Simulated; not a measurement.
# InSb: response to strain

Base system: InSb in the zinc blende structure (space group F-43m, No. 216; a = 6.556 Å). Axes: x, y, z lie along the cube axes.

Strains are applied to the cell and any free atomic positions relax.

The values are results of Kohn–Sham DFT with the r2SCAN functional, run with PAW and 500 eV plane waves, spin-orbit coupling left out, not measurements.

Candidates:
(a) tensor shear ε_xy = +1.14 %
(b) tensor shear ε_xy = +2.00 %
(c) tensor shear ε_xy = +0.29 %
(d) tensor shear ε_xy = +0.86 %

Notes on the quantities. energy relative to the base: free energy F.

Task: Order them by energy relative to the base, lowest first.

Result: (c) tensor shear ε_xy = +0.29 % (+0.1 meV/atom), (d) tensor shear ε_xy = +0.86 % (+1.0 meV/atom), (a) tensor shear ε_xy = +1.14 % (+1.7 meV/atom), (b) tensor shear ε_xy = +2.00 % (+5.2 meV/atom)

Whether these cells are dynamically stable was not tested. All final runs are without spin polarisation.
